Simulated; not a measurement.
A structure of fluorite-type NiSi2 (0 0 1) on zinc-blende ZnS (0 0 1) (film strained to the substrate, started from cuts of the bulks and a machine-learned relaxation; slabs S5Zn6 and Ni4Si8, which can lie off the formulas) off equilibrium:

```xyz
23
Lattice="3.8492 0.0000 -0.0349 0.0000 3.8492 -0.0107 1.3408 0.2416 26.4062" Properties=species:S:1:pos:R:3 pbc="T T T"
S      3.4232     1.9242     1.9380
S      3.5083     1.9373     7.3572
S      1.5462     3.8544     4.6501
S      3.4933     1.9564    12.8139
S      1.5880     3.8702    10.1028
Zn     3.4555     3.8506     3.2777
Zn     1.4904     1.9251     0.4993
Zn     3.5107     3.8655     8.7120
Zn     1.5707     1.9326     6.0315
Zn     3.2457     3.8849    14.3075
Zn     1.5749     1.9498    11.4625
Ni     2.1669     0.2350    20.2284
Ni     4.0918     2.1326    17.5687
Ni     2.4890     0.2369    25.4211
Ni     4.2676     2.1553    22.7856
Si     4.1590     0.2135    18.8544
Si     2.2540     2.1555    18.9354
Si     2.2776     2.1342    16.2292
Si     4.6086     0.2067    16.2249
Si     4.3898     0.2357    24.2695
Si     2.3455     2.1593    24.2492
Si     2.3215     2.1562    21.5410
Si     4.1492     0.2294    21.5766
```

All values below come from PBE (plane waves to 420 eV, PAW). No spin–orbit coupling; the runs are not spin-polarised. Its k-point mesh 8×8×1, Fermi–Dirac width 0.05 eV.

Problem. What forces act on the atoms (eV/Å, in the order given), and what is the pressure?

Solution. 
```
atom      Fx      Fy      Fz
----  ------  ------  ------
S1    -0.025  -0.008  -0.277
S2    -0.050   0.001   0.090
S3    -0.017  -0.001   0.122
S4    -0.327   0.012   0.296
S5    -0.035   0.005  -0.082
Zn6    0.000   0.009   0.048
Zn7    0.230  -0.004   0.589
Zn8   -0.022   0.002   0.058
Zn9    0.002   0.004  -0.163
Zn10   0.135  -0.027  -0.667
Zn11   0.008   0.001   0.017
Ni12   0.661  -0.053   0.090
Ni13   0.661  -0.006   0.551
Ni14  -0.205   0.010  -0.602
Ni15  -0.145   0.023   0.908
Si16  -0.379   0.028   0.288
Si17  -0.272  -0.029  -0.417
Si18  -0.133  -0.053  -0.083
Si19   0.012   0.080  -0.247
Si20  -0.253  -0.002  -0.108
Si21   0.250  -0.005   0.054
Si22  -0.176   0.021  -0.039
Si23   0.079  -0.005  -0.427
```

Pressure: 0.77 GPa.
